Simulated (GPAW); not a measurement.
GPAW run on a (001) slab of MgO (cut from a parent of space group no. 225; 8 atoms in the cell): self-consistent single point.

Level of theory: GPAW with PBE, LCAO dzp, GPAW PAW datasets PBE (gpaw-data 1.0.1).

The change in words: vacuum of 6 angstrom (first run: 14 Å); pbc: True → (True, True, False); poissonsolver: default → dipolelayer xy. Reference geometry:
```xyz
8
Lattice="2.9680 0.0000 0.0000 -2.9680 2.9680 0.0000 0.0000 0.0000 20.2960" Properties=species:S:1:pos:R:3 pbc="T T T"
Mg     0.0000     0.0000     9.0987
Mg    -1.4840     1.4840     7.0000
Mg     0.0000     0.0000    13.2960
Mg    -1.4840     1.4840    11.1974
O     -1.4840     1.4840     9.0987
O      0.0000     0.0000     7.0000
O     -1.4840     1.4840    13.2960
O      0.0000     0.0000    11.1974
```

Reference input (self-consistent single point, DFT PBE, LCAO dzp, GPAW PAW datasets PBE (gpaw-data 1.0.1)): mode = lcao; h = 0.2 Å; basis = dzp; xc = PBE; kpts = 5 5 1; mesh shift (steps) = 0 0 0; occupations.name = fermi-dirac; occupations.width = 0.02 eV; symmetry.symmorphic = false; symmetry.tolerance = 0.0005; maxiter = 100. This run's input differs from it in these lines:

```diff
@@ -6,12 +6,12 @@
                     [-2.967989, 2.967989, 0.000000],
-                    [0.000000, 0.000000, 20.295982]],
-              scaled_positions=[[0.000000, 0.000000, 0.448300],
-                                [0.000000, 0.500000, 0.344896],
-                                [0.000000, 0.000000, 0.655104],
-                                [0.000000, 0.500000, 0.551705],
-                                [0.000000, 0.500000, 0.448300],
-                                [0.000000, 0.000000, 0.344896],
-                                [0.000000, 0.500000, 0.655104],
-                                [0.000000, 0.000000, 0.551705]],
-              pbc=True)
+                    [0.000000, 0.000000, 12.295976]],
+              scaled_positions=[[0.000000, 0.000000, 0.414663],
+                                [0.000000, 0.500000, 0.243982],
+                                [0.000000, 0.000000, 0.756018],
+                                [0.000000, 0.500000, 0.585345],
+                                [0.000000, 0.500000, 0.414663],
+                                [0.000000, 0.000000, 0.243982],
+                                [0.000000, 0.500000, 0.756018],
+                                [0.000000, 0.000000, 0.585345]],
+              pbc=(True, True, False))
 
@@ -24,2 +24,3 @@
             symmetry={'symmorphic': False, 'tolerance': 0.0005},
+            poissonsolver={'dipolelayer': 'xy'},
             maxiter=100,
```

Output (repeated stretches shortened):

```
     iter     time        total  log10-change:
                         energy   eigst   dens
iter:   1 --:--:--   -47.343963        c
iter:   2 --:--:--   -46.460011        c -1.10
iter:   3 --:--:--   -44.070352        c -1.14
iter:   4 --:--:--   -44.477773        c -1.45
iter:   5 --:--:--   -44.087550        c -1.48
iter:   6 --:--:--   -44.096958        c -2.42
iter:   7 --:--:--   -44.077509c       c -2.29
iter:   8 --:--:--   -44.076386c       c -3.01
iter:   9 --:--:--   -44.075827c       c -3.29
iter:  10 --:--:--   -44.075820c       c -3.63
iter:  11 --:--:--   -44.075820c       c -3.73
iter:  12 --:--:--   -44.075788c       c -3.76
iter:  13 --:--:--   -44.075789c       c -4.39c
Converged after 13 iterations.

Dipole moment: (-1.532090, -3.387608, 0.000834) |e|*Ang

Energy contributions relative to reference atoms: (reference = -29961.988759)

Kinetic:        +60.990246
Potential:      -51.688215
External:        +0.000000
XC:             -55.859221
Entropy (-ST):   -0.000000
Local:           +2.481401
SIC:             +0.000000
--------------------------
Free energy:    -44.075789
Extrapolated:   -44.075789

Dipole-layer corrected work functions: 4.008152, 3.991025 eV

Showing only first 2 kpts
 Kpt  Band  Eigenvalues  Occupancy
  0    30     -4.86043    2.00000
  0    31     -4.82508    2.00000
  0    32     -1.29526    0.00000
  0    33     -0.97635    0.00000

  1    30     -5.16517    2.00000
  1    31     -5.09541    2.00000
  1    32      0.29403    0.00000
  1    33      0.31117    0.00000

   [... lines left out ...]
Fermi level: -3.99959
Gap: 3.530 eV
   [... lines left out ...]
No difference between direct/indirect transitions
Energy (eV): -44.075789

Forces in eV/Ang:
  0 Mg    0.00000   -0.00000    0.03300
  1 Mg    0.00000    0.00000    0.11742
  2 Mg   -0.00000    0.00000   -0.11742
  3 Mg    0.00000    0.00000   -0.03300
  4 O    -0.00000    0.00000   -0.03646
  5 O     0.00000    0.00000   -0.62416
  6 O     0.00000    0.00000    0.62416
  7 O    -0.00000    0.00000    0.03646
```

The run converged in 13 iterations. Against the reference run the free energy rises by 3.0 meV/atom, the largest force goes from 0.605 to 0.624 eV/Å and the gap on the mesh goes from 3.467 to 3.530 eV. These small shifts aren't due to the dipole layer alone: the grid spacing along z also changes, from 0.203 to 0.205 Å, and the density is now cut off at cell faces only 3 Å from the outer atoms. The printed work functions are counted from a Fermi level whose place inside the gap is arbitrary, so they aren't ionisation energies. The full log also holds: “site-packages/gpaw/utilities/gpts.py:44: UserWarning: Initial realspace grid (12,16,60) inconsistent with symmetries.”. The full log also holds: “site-packages/gpaw/utilities/gpts.py:71: UserWarning: Using symmetrized grid: (16,16,60).”.

The starting cell has typed, rounded lattice constants, without a prior relaxation at this level. The slab is cut from that crystal, and its faces are unrelaxed. Its lattice was rescaled by up to half a per cent. Spin polarisation is off, though cut faces can carry moments; a gap of a slab can lie between surface states. Values carry the incompleteness of an atom-centred basis.

Cost on one core of a shared machine: roughly 5 min.
